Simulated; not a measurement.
Starting geometry of a relaxation of a model of amorphous Si₂₈C₁₆N₂₄O₄H₈, as a machine-learned potential (CHGNet) left it. It is a model cell: composition and starting density were chosen by hand, and all elements were melted together.

```
CELL_PARAMETERS angstrom
     10.00842     0.00000     0.00000
      0.00000    10.00842     0.00000
      0.00000     0.00000    10.00842
ATOMIC_POSITIONS crystal
  Si 0.18185 0.20271 0.50852
  Si 0.80710 0.08510 0.06573
  Si 0.86871 0.02839 0.78546
  Si 0.64240 0.83352 0.82014
  Si 0.95853 0.39379 0.54150
  Si 0.12674 0.17110 0.92321
  Si 0.09789 0.72903 0.83217
  Si 0.76514 0.71651 0.23900
  Si 0.87518 0.97600 0.35485
  Si 0.76017 0.18480 0.57938
  Si 0.35579 0.35050 0.01493
  Si 0.06222 0.13890 0.21470
  Si 0.87448 0.66393 0.01675
  Si 0.63960 0.63281 0.48585
  Si 0.60076 0.90121 0.39892
  Si 0.28769 0.47428 0.48306
  Si 0.15549 0.94966 0.46757
  Si 0.38479 0.95445 0.83918
  Si 0.09417 0.53799 0.70995
  Si 0.14263 0.67767 0.52207
  Si 0.47120 0.20766 0.66004
  Si 0.44322 0.30557 0.25920
  Si 0.50244 0.07226 0.12049
  Si 0.40596 0.76277 0.60042
  Si 0.20705 0.55724 0.21449
  Si 0.77622 0.45344 0.78669
  Si 0.95895 0.83222 0.67854
  Si 0.81530 0.39730 0.07239
  C  0.18169 0.09501 0.35266
  C  0.55780 0.07408 0.41265
  C  0.67031 0.86645 0.00901
  C  0.02836 0.01310 0.69117
  C  0.97677 0.76883 0.50077
  C  0.59062 0.13908 0.53668
  C  0.37441 0.32537 0.43107
  C  0.65206 0.58215 0.30523
  C  0.77609 0.27337 0.84483
  C  0.54218 0.53972 0.60712
  C  0.78057 0.24787 0.98316
  C  0.50154 0.37053 0.76865
  C  0.59960 0.46502 0.71111
  C  0.39087 0.94532 0.03176
  C  0.97116 0.40685 0.17511
  C  0.01559 0.54082 0.19963
  N  0.33039 0.43429 0.17084
  N  0.35142 0.23619 0.53492
  N  0.45162 0.39471 0.88201
  N  0.44545 0.22940 0.09652
  N  0.47374 0.83388 0.75379
  N  0.91680 0.48046 0.68383
  N  0.65615 0.99363 0.07002
  N  0.91871 0.64053 0.18547
  N  0.11397 0.06524 0.60618
  N  0.22135 0.59502 0.38611
  N  0.53300 0.77743 0.48584
  N  0.13040 0.36660 0.52981
  N  0.86870 0.26537 0.48564
  N  0.50980 0.12772 0.29543
  N  0.81345 0.52262 0.94816
  N  0.90299 0.06249 0.21136
  N  0.40319 0.57650 0.60233
  N  0.04090 0.30706 0.21383
  N  0.77858 0.17105 0.75191
  N  0.75229 0.85796 0.33561
  N  0.74640 0.77161 0.07157
  N  0.25388 0.82213 0.53775
  N  0.78584 0.88574 0.73318
  N  0.00951 0.87813 0.40868
  O  0.99561 0.75355 0.96035
  O  0.12602 0.09035 0.06918
  O  0.40630 0.10186 0.77106
  O  0.21042 0.30901 0.95224
  H  0.28136 0.08758 0.30626
  H  0.55402 0.58124 0.25533
  H  0.42861 0.84519 0.05870
  H  0.88972 0.70804 0.46860
  H  0.88189 0.01174 0.95131
  H  0.25148 0.67782 0.13793
  H  0.69627 0.48167 0.29592
  H  0.28768 0.94673 0.06965
```

Level of theory: PBE, scalar-relativistic without spin-orbit coupling (plane waves to 420 eV, PAW). Sampling: the zone centre alone; Fermi-Dirac width 0.02 eV; no spin polarisation. The cell is held.

Neighbours within Si-Si 2.60 Å, Si-C 2.19 Å, Si-N 2.12 Å, Si-O 2.12 Å, Si-H 1.68 Å, C-C 1.78 Å, C-N 1.68 Å, C-O 1.70 Å, C-H 1.32 Å, N-N 1.70 Å, N-O 1.64 Å, N-H 1.22 Å, O-O 1.58 Å, O-H 1.16 Å, H-H 0.90 Å count as bonded. Two cations that share two anions don't count as bonded, nor two that share one unless they lie closer than Si-Si 2.38 Å, Si-C 2.00 Å, C-C 1.63 Å.

**Question.** What does the relaxation do?

**Answer.** The energy falls by 108 meV/atom in 30 steps, and the largest force component goes from 3.76 to 0.011 eV/Å. The calculation finished and met its thresholds. Stress components of up to 4.1 GPa stay. Mean coordination at one set of cut-offs (metal atoms count anions alone where O, N, F or Cl are present): Si 3.57 to 3.64, C 3.25 to 3.25, N 2.88 to 2.88, O 2.00 to 2.25, H 1.12 to 1.00. A later run seeded with moments lost them.

**Question.** How do the atoms move (Å, apart from the cell's own change and a common shift)?

**Answer.** 
```
atom     dx     dy     dz
----  -----  -----  -----
Si27  -1.15  -0.96  -0.77
Si19  -0.73   0.80  -0.08
Si7    0.18   1.03  -0.27
H76    0.35  -0.15  -0.94
O69   -0.33   0.61  -0.56
Si3   -0.05  -0.66   0.35
C31    0.27   0.41  -0.44
Si15   0.49   0.16   0.36
Si10   0.12  -0.61   0.06
Si5    0.19  -0.45   0.33
N62   -0.07   0.29   0.47
C32    0.09  -0.38   0.37
N52    0.05   0.19  -0.50
O70    0.01   0.46   0.27
H77    0.37   0.09   0.36
Si13  -0.05   0.26  -0.43
N57    0.14  -0.36   0.32
C33   -0.09  -0.11  -0.48
N63    0.09  -0.42   0.18
N67   -0.23  -0.34  -0.21
Si12  -0.05   0.31   0.30
Si22  -0.37  -0.20   0.10
Si4   -0.26   0.27  -0.21
N65   -0.13   0.09  -0.39
N56    0.14  -0.11   0.37
Si18  -0.33  -0.19   0.08
Si1    0.06  -0.15   0.35
N60   -0.06   0.32   0.21
Si8   -0.01   0.06  -0.37
C39    0.37   0.07  -0.04
Si28   0.24   0.20  -0.18
Si6   -0.15   0.25   0.17
H79    0.30   0.13   0.07
N64   -0.04   0.04  -0.33
N54   -0.15  -0.28   0.07
N59    0.06   0.06  -0.30
C44    0.03   0.18  -0.24
C37    0.14  -0.26  -0.04
N51    0.10   0.25  -0.14
C43    0.01   0.22   0.19
H73   -0.10   0.13   0.23
C29   -0.10   0.08   0.24
Si26   0.01  -0.22  -0.14
H78    0.12   0.07   0.22
N53   -0.05  -0.16   0.20
H74    0.18  -0.08   0.16
C36    0.22   0.09   0.04
Si16  -0.02  -0.15   0.18
N46    0.06  -0.19   0.13
Si20  -0.12  -0.02  -0.19
O71   -0.06  -0.16   0.14
Si2    0.14   0.13   0.11
N49   -0.18  -0.08  -0.06
O72    0.08   0.14  -0.13
Si21  -0.01  -0.15   0.13
Si14   0.13   0.13   0.07
N47    0.13   0.11   0.11
N55    0.13   0.13   0.03
Si17  -0.12   0.03   0.13
C34    0.05  -0.13   0.12
N58   -0.08  -0.13   0.09
N66   -0.09  -0.10  -0.11
N50    0.04  -0.15  -0.04
H80    0.04   0.04   0.15
Si24  -0.02  -0.06  -0.14
C40    0.06  -0.08   0.12
C35    0.06  -0.07   0.11
C41   -0.01  -0.11  -0.09
C30    0.12   0.06   0.00
N61    0.02  -0.01  -0.13
H75   -0.07  -0.11   0.03
N68   -0.06   0.10  -0.06
Si9   -0.10   0.04   0.01
C42    0.00  -0.08   0.06
N48   -0.03  -0.05   0.07
Si23   0.04  -0.08   0.00
Si11   0.05   0.00   0.05
N45   -0.04  -0.04   0.02
C38    0.03   0.03   0.04
Si25   0.02   0.00   0.03
```
